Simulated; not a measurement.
Start from TaC in the rock salt structure (space group Fm-3m, No. 225; a = 4.476 Å).

All numbers come from an electronic-structure code, PBE, PAW, cutoff 420 eV, no spin-orbit coupling.

One change was made to it. Results:

| quantity | base | after |
|---|---|---|
| density | 14.29 g/cm³ | 14.67 g/cm³ |
| shortest interatomic distance | 2.238 Å | 2.218 Å |

**Question.** Name the change that was made.
(A) pressure 22.5 GPa
(B) pressure 4.5 GPa
(C) pressure 9 GPa
(D) pressure 30 GPa
(E) pressure −1 GPa

**Answer.** C, pressure 9 GPa. For comparison, the density in the other runs: pressure 30 GPa gives 15.46 g/cm³; pressure −1 GPa gives 14.25 g/cm³; pressure 22.5 GPa gives 15.19 g/cm³; pressure 4.5 GPa gives 14.49 g/cm³.

Load acts through the strain it causes; cell and atoms are relaxed under it. Whether these cells are dynamically stable was not tested. No other phases were tried under pressure. The final runs are not spin-polarised. An odd electron count without spin: TaC.
